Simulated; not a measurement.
Start of a relaxation of (GaP)5/(GaAs)3 wurtzite (11-20) superlattice on GaAs (GaP and GaAs held in this type, which need not be the stable form):

```
CELL_PARAMETERS angstrom
      7.01270     0.00000     0.00000
      0.00000     6.67414     0.00000
      0.00000     0.00000    15.47859
ATOMIC_POSITIONS crystal
  Ga 0.00000 0.00000 0.00000
  P  0.00000 0.37600 0.00000
  Ga 0.66667 0.50000 0.00000
  P  0.66667 0.87600 0.00000
  Ga 0.50000 0.00000 0.12150
  P  0.50000 0.37600 0.12150
  Ga 0.16667 0.50000 0.12150
  P  0.16667 0.87600 0.12150
  Ga 0.00000 0.00000 0.24300
  P  0.00000 0.37600 0.24300
  Ga 0.66667 0.50000 0.24300
  P  0.66667 0.87600 0.24300
  Ga 0.50000 0.00000 0.36450
  P  0.50000 0.37600 0.36450
  Ga 0.16667 0.50000 0.36450
  P  0.16667 0.87600 0.36450
  Ga 0.00000 0.00000 0.48600
  P  0.00000 0.37600 0.48600
  Ga 0.66667 0.50000 0.48600
  P  0.66667 0.87600 0.48600
  Ga 0.50000 0.00000 0.61216
  As 0.50000 0.37600 0.61216
  Ga 0.16667 0.50000 0.61216
  As 0.16667 0.87600 0.61216
  Ga 0.00000 0.00000 0.74300
  As 0.00000 0.37600 0.74300
  Ga 0.66667 0.50000 0.74300
  As 0.66667 0.87600 0.74300
  Ga 0.50000 0.00000 0.87383
  As 0.50000 0.37600 0.87383
  Ga 0.16667 0.50000 0.87383
  As 0.16667 0.87600 0.87383
```

Level of theory: PBE (plane waves to 420 eV, PAW). No spin–orbit coupling. Its k-point mesh 5×5×2, Fermi–Dirac width 0.01 eV.

Held fixed: cell quantities a, b, angles; free forces relaxed under 0.02 eV/Å.

Q: What does it relax into, and how much energy is released?

A: The energy falls by 0.258 eV, and the end has space group Pmc2_1, which the start had and the run cannot lower.

```
CELL_PARAMETERS angstrom
      7.01270     0.00000     0.00000
      0.00000     6.67414     0.00000
      0.00000     0.00000    15.60799
ATOMIC_POSITIONS crystal
  Ga 0.99582 0.00642 0.00036
  P  0.99475 0.37483 0.99910
  Ga 0.67085 0.50642 0.00036
  P  0.67192 0.87483 0.99910
  Ga 0.49897 0.00501 0.12063
  P  0.49543 0.37642 0.12085
  Ga 0.16770 0.50501 0.12063
  P  0.17124 0.87642 0.12085
  Ga 0.00000 0.00448 0.24300
  P  0.99555 0.37656 0.24300
  Ga 0.66666 0.50448 0.24300
  P  0.67112 0.87656 0.24300
  Ga 0.49897 0.00501 0.36536
  P  0.49543 0.37642 0.36514
  Ga 0.16770 0.50501 0.36536
  P  0.17124 0.87642 0.36514
  Ga 0.99582 0.00642 0.48564
  P  0.99475 0.37483 0.48689
  Ga 0.67085 0.50642 0.48564
  P  0.67192 0.87483 0.48689
  Ga 0.50627 0.99525 0.61151
  As 0.49792 0.37218 0.61259
  Ga 0.16039 0.49525 0.61151
  As 0.16875 0.87218 0.61259
  Ga 0.00406 0.99579 0.74300
  As 0.99771 0.37093 0.74300
  Ga 0.66261 0.49579 0.74300
  As 0.66896 0.87093 0.74300
  Ga 0.50627 0.99525 0.87449
  As 0.49792 0.37218 0.87340
  Ga 0.16039 0.49525 0.87449
  As 0.16875 0.87218 0.87340
```
